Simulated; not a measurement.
Worked example: self-consistent single point of VOF (R-3m, 6 atoms in the cell) in the unnamed code.

Method of the run: LDA (PW92)+U, PAW files made with PBE (plane waves; the unnamed code).

```yaml
crystal:
  lattice:
    - [1.72039, 0.99327, 6.02031]
    - [-1.72039, 0.99327, 6.02031]
    - [0.00000, -1.98654, 6.02031]
  atoms:
    - { symbol: V, position: [0.23946, 0.23946, 0.23946], spin: 2.0 }
    - { symbol: V, position: [0.76054, 0.76054, 0.76054], spin: 2.0 }
    - { symbol: O, position: [0.12491, 0.12491, 0.12491] }
    - { symbol: O, position: [0.87509, 0.87509, 0.87509] }
    - { symbol: F, position: [0.37335, 0.37335, 0.37335] }
    - { symbol: F, position: [0.62665, 0.62665, 0.62665] }
```
(The spins are starting values, not results.)

Reference input (self-consistent single point, DFT, LDA (PW92), plane waves, PAW files made with PBE): basis.ecutwfc = 420 eV; kpoints.mp_grid.grid = 6 6 6; hamiltonian.xc = lda; hamiltonian.pseudopotentials = {kind: paw} (the program's default PAW files); magnetization.spin_polarized = true; scf.occupations.method = fermi_dirac; scf.occupations.width = 0.02 eV. This run's input differs from it in these lines:

```diff
@@ -23,2 +23,6 @@
     kind: paw
+  hubbard:
+    sites:
+      - { species: V, l: d, u_eff: 7.0 }
+    projectors: ortho-atomic
 magnetization:
```

The program printed (abridged):

```
SCF iter   1: F=—  HF=-8430.453109 eV  |F-HF|=—  |Δ(HF+E_count)|=         —  Δρ=3.74e-1 (↑3.74e-1 ↓2.16e-1)  dr2=2.87e2  dr2_m=6.86e0  M=6.982 μB ∫|m|=8.625 μB  β_m=1.00  ethr=3.10e-3  ⟨swp⟩=6.4  Hψ=8167  notcnv=0
all-band conjugate gradients solve this SCF's bands
preconditioner: auto → Kerker (q_TF=auto, 2.651 Å⁻¹)
spin=Collinear: Kerker preconditioning applied to the charge; magnetization (m = ρ↑ − ρ↓) channel mixes plain (no charge-response kernel on spin).
   [... lines left out ...]
iter 23 met the thresholds in force, and the SCF goes on: an eigenvalue changes by 0.22 meV, over its tolerance of 0.07 meV (output.eigenvalues, Limitations)
SCF iter  23: F=-8415.180208 eV  HF=-8415.180208 eV  |F-HF|=1.31e-8  |Δ(HF+E_count)|=   1.21e-8  Δρ=3.85e-6 (↑3.85e-6 ↓2.89e-6)  dr2=2.12e-8  dr2_m=1.06e-9  M=4.000 μB ∫|m|=4.480 μB  β_m=0.97  ethr=1.92e-10  ⟨swp⟩=9.2  Hψ=9537  notcnv=0
SCF iter  24: F=-8415.180208 eV  HF=-8415.180208 eV  |F-HF|=5.77e-10  |Δ(HF+E_count)|=   1.57e-9  Δρ=6.82e-7 (↑6.82e-7 ↓5.23e-7)  dr2=9.84e-10  dr2_m=4.32e-11  M=4.000 μB ∫|m|=4.480 μB  ethr=4.07e-11  ⟨swp⟩=1.7  Hψ=5516  notcnv=0
SCF 1 converged in 24 iterations: F = -8415.180208 eV  dr2 = 9.84e-10
Crystal: 6 atoms, lattice volume = 61.726 Å³
Symmetry: 6 space group operations
k-points: 40 of 216
Initial density: read from a saved state, or passed on in memory by an earlier SCF of this step, an earlier step, the calling program or the single point that …
Starting moments: Σ|m| = 4 μB on 2 of 6 sites; this step starts from the density that it was given
Initial wavefunctions: those read from a saved state, or passed on in memory by an earlier step or the calling program
iter 1 solved again at ethr=1.90e-12 eV; its pass at ethr=1.92e-6 eV (dr2=9.89e-10 eV) is discarded
   [... lines left out ...]
preconditioner: auto → Resta (q_TF=auto, 2.651 Å⁻¹)
spin=Collinear: Resta preconditioning applied to the charge; magnetization (m = ρ↑ − ρ↓) channel mixes plain (no charge-response kernel on spin).
Crystal: 6 atoms, lattice volume = 61.726 Å³
preconditioner: auto → Resta (q_TF=auto, 2.651 Å⁻¹)
spin=Collinear: Resta preconditioning applied to the charge; magnetization (m = ρ↑ − ρ↓) channel mixes plain (no charge-response kernel on spin).
Absolute magnetization: 4.4796 μB (∫|ρ↑−ρ↓|, with the PAW one-centre terms)
Free energy (F): -8415.180208 eV
Fermi energy:    10.435961 eV
   [... lines left out ...]
--- Stress (GPa, compression-positive) ---
      -12.285305       0.000000      -0.000000
        0.000000     -12.285305      -0.000000
       -0.000000      -0.000000     -12.947841
  P = ⅓ Tr σ = -12.5062 GPa (-125.062 kbar)
  The stress holds the Pulay correction. Without it, at fixed plane waves, as pw.x and ABINIT print it: P = -13.2740 GPa
Occupation matrices written to occupation_matrices
```

The run converged in 30 iterations. Against the reference run the pressure goes from -20.76 to -12.51 GPa, the largest force goes from 0.538 to 0.266 eV/Å and the size of the net moment stays at 0.67 μB/atom.

The starting cell comes from a database of computed structures (which also holds hypothetical and non-ambient phases and stackings), without a prior relaxation at this level. The magnetic order is the one reached from the typed start; others were not searched systematically. With U or open f shells several self-consistent states can exist. With a pressure of about -13 GPa the cell is away from its equilibrium volume at this level. The unnamed code's pressure includes its estimate of the finite-basis (Pulay) stress. Without the estimate this run gives -13.27 GPa.

These are the values that this program gave, and no reference: magnets with a U can end in a higher state.

Cost on one core of a shared machine: roughly 70 s.

Keys are those of the unnamed code.
